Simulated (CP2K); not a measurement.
# Worked example: self-consistent single point of KF (Fm-3m, 2 atoms in the cell) in CP2K

Method of the run: PBEsol, GPW, DZVP-MOLOPT-SR-GTH basis, GTH-PBE potentials (GTH_POTENTIALS) run with CP2K.

The input file:

```
&GLOBAL
  PROJECT scf
  RUN_TYPE ENERGY_FORCE
  PRINT_LEVEL MEDIUM
&END GLOBAL
&FORCE_EVAL
  METHOD Quickstep
  STRESS_TENSOR ANALYTICAL
  &DFT
    BASIS_SET_FILE_NAME BASIS_MOLOPT
    POTENTIAL_FILE_NAME GTH_POTENTIALS
    &QS
      METHOD GPW
      EPS_DEFAULT 1E-10
    &END QS
    &MGRID
      CUTOFF 550
      REL_CUTOFF 50
      NGRIDS 5
    &END MGRID
    &SCF
      SCF_GUESS ATOMIC
      EPS_SCF 1E-7
      MAX_SCF 100
      ADDED_MOS 4
      &DIAGONALIZATION
        ALGORITHM STANDARD
      &END DIAGONALIZATION
      &MIXING
        METHOD BROYDEN_MIXING
        ALPHA 0.2
        NBUFFER 8
      &END MIXING
      &SMEAR ON
        METHOD GAUSSIAN
        SIGMA [eV] 0.05
      &END SMEAR
    &END SCF
    &KPOINTS
      SCHEME MONKHORST-PACK 11 11 11
    &END KPOINTS
    &XC
      &XC_FUNCTIONAL
        &PBE
          PARAMETRIZATION PBESOL
        &END PBE
      &END XC_FUNCTIONAL
    &END XC
    &PRINT
      &MO
        EIGENVALUES T
        OCCUPATION_NUMBERS T
        NDIGITS 8
        FILENAME mo
        &EACH
          QS_SCF 0
        &END EACH
        ADD_LAST NUMERIC
      &END MO
      &MULLIKEN ON
      &END MULLIKEN
    &END PRINT
  &END DFT
  &SUBSYS
    &CELL
      A 3.70848800 0.00000000 0.00000000
      B 1.85424400 3.21164500 0.00000000
      C 1.85424400 1.07054800 3.02796800
      PERIODIC XYZ
    &END CELL
    &COORD
      SCALED
      K        0.00000000     0.00000000     0.00000000
      F        0.50000000     0.50000000     0.50000000
    &END COORD
    &KIND K
      BASIS_SET DZVP-MOLOPT-SR-GTH
      POTENTIAL GTH-PBE-q9
    &END KIND
    &KIND F
      BASIS_SET DZVP-MOLOPT-SR-GTH
      POTENTIAL GTH-PBE-q7
    &END KIND
  &END SUBSYS
  &PRINT
    &FORCES ON
    &END FORCES
    &STRESS_TENSOR ON
    &END STRESS_TENSOR
  &END PRINT
&END FORCE_EVAL
```

The program printed (abridged):

```
 GLOBAL| Method name                                                        CP2K
 GLOBAL| Project name                                                        scf
 GLOBAL| Run type                                                   ENERGY_FORCE

 CELL| Volume [angstrom^3]:                                            36.064149
 CELL| Vector a [angstrom]:       3.708     0.000     0.000   |a| =     3.708488
 CELL| Vector b [angstrom]:       1.854     3.212     0.000   |b| =     3.708488
 CELL| Vector c [angstrom]:       1.854     1.071     3.028   |c| =     3.708488
 CELL| Angle (b,c), alpha [degree]:                                    60.000006
 CELL| Angle (a,c), beta  [degree]:                                    60.000001
 CELL| Angle (a,b), gamma [degree]:                                    60.000001
 CELL| Numerically orthorhombic:                                              NO
 CELL| Periodicity                                                           XYZ

 DFT| Spin restricted Kohn-Sham (RKS) calculation                            RKS
 DFT| Multiplicity                                                             1
 DFT| Number of spin states                                                    1
 DFT| Charge                                                                   0
 DFT| XC density smoothing                                                  NONE
 DFT| XC derivatives                                                          PW

 QS| Method:                                                                 GPW
 QS| Density plane wave grid type                        NON-SPHERICAL FULLSPACE
 QS| Number of grid levels:                                                    5
 QS| Density cutoff [a.u.]:                                                275.0
 QS| Multi grid cutoff [a.u.]: 1) grid level                               275.0
   [... lines left out ...]
 BRILLOUIN| Wavefunction type                                            COMPLEX
 BRILLOUIN| List of Kpoints [2 Pi/Bohr]                                      666
 BRILLOUIN| Number           Weight            X              Y              Z
 BRILLOUIN|     1           0.00150       -0.45455       -0.45455       -0.45455
 BRILLOUIN|     2           0.00150       -0.45455       -0.45455       -0.36364
 BRILLOUIN|     3           0.00150       -0.45455       -0.45455       -0.27273
   [... 663 lines left out ...]
 *******************************************************************************

 Extrapolation method: initial_guess

 Re-scaling the density matrix to get the right number of electrons
                  # Electrons              Trace(P)               Scaling factor
                           16                16.000                        1.000

 Number of electrons:                                                         16
 Number of occupied orbitals:                                                  8
 Number of molecular orbitals:                                                12

 Number of orbital functions:                                                 27
 Number of independent orbital functions:                                     27
 SCF WAVEFUNCTION OPTIMIZATION

  Step     Update method      Time    Convergence         Total energy    Change
     1 NoMix/Diag. 0.20E+00      -     0.91510060       -52.5151719590 -5.25E+01
     2 Broy./Diag. 0.20E+00      -     0.04985003       -50.9935125897  1.52E+00
     3 Broy./Diag. 0.20E+00      -     0.04880346       -51.9991325692 -1.01E+00
     4 Broy./Diag. 0.20E+00      -     0.02280383       -52.5102467257 -5.11E-01
     5 Broy./Diag. 0.20E+00      -     0.02150382       -52.2258760856  2.84E-01
     6 Broy./Diag. 0.20E+00      -     0.00531131       -52.4608510776 -2.35E-01
     7 Broy./Diag. 0.20E+00      -     0.00424136       -52.4559553437  4.90E-03
     8 Broy./Diag. 0.20E+00      -     0.00032588       -52.4771980485 -2.12E-02
     9 Broy./Diag. 0.20E+00      -     0.00039375       -52.4744689231  2.73E-03
    10 Broy./Diag. 0.20E+00      -     0.00006038       -52.4742572747  2.12E-04
    11 Broy./Diag. 0.20E+00      -     0.00000415       -52.4739094461  3.48E-04
    12 Broy./Diag. 0.20E+00      -     0.00000516       -52.4739263944 -1.69E-05
    13 Broy./Diag. 0.20E+00      -     9.8947E-09       -52.4739225930  3.80E-06
  *** SCF run converged in    13 steps ***

  Electronic density on regular grids:        -15.9999999984        0.0000000016
  Core density on regular grids:               15.9999999994       -0.0000000006
  Total charge density on r-space grids:        0.0000000009
  Total charge density g-space grids:           0.0000000009

  Overlap energy of the core charge distribution:               0.00000000000000
  Self energy of the core charge distribution:               -121.43662805657317
  Core Hamiltonian energy:                                     31.61607018537747
  Hartree energy:                                              46.29371842587577
  Exchange-correlation energy:                                 -8.94708314764991
  Smearing free energy correction:                              0.00000000000000
  Fermi energy:                                                 0.10752393929743

  Total energy:                                               -52.47392259296983
  Total energy (extrapolated to sigma->0):                    -52.47392259296983

                     Mulliken Population Analysis

 #  Atom  Element  Kind  Atomic population                           Net charge
       1     K        1          8.315249                              0.684751
       2     F        2          7.684751                             -0.684751
 # Total charge                             16.000000                  0.000000

 ENERGY| Total FORCE_EVAL ( QS ) energy [hartree]            -52.473922883395240

 FORCES| Atomic forces [hartree/bohr]
 FORCES|   Atom     x               y               z               |f|
 FORCES|      1 -5.15391983E-14 -3.28286987E-14 -1.50275495E-14   6.29272569E-14
 FORCES|      2 -3.78024789E-16  3.80502089E-14  2.02722171E-14   4.31152419E-14
 FORCES| Sum    -5.19172231E-14  5.22151019E-15  5.24466764E-15
 FORCES| Total atomic force                                       5.24420515E-14

 STRESS| Analytical stress tensor [bar]
 STRESS|                        x                   y                   z
 STRESS|      x        1.70144743605E+04   6.04908220225E+01   4.27734650821E+01
 STRESS|      y        6.04908220225E+01   1.69449777248E+04   2.49051153057E+01
 STRESS|      z        4.27734650821E+01   2.49051153057E+01   1.69275979768E+04
 STRESS| 1/3 Trace                                             1.69623500207E+04
```

The run converged in 13 iterations.

The starting cell comes from a database of computed structures (which also holds hypothetical and non-ambient phases and stackings), without a prior relaxation at this level. Its lattice was rescaled by a random factor within 2.5 % of one. Values carry the incompleteness of an atom-centred basis. The potentials were made for another functional than the one used.

Cost on one core of a shared machine: roughly 70 s.
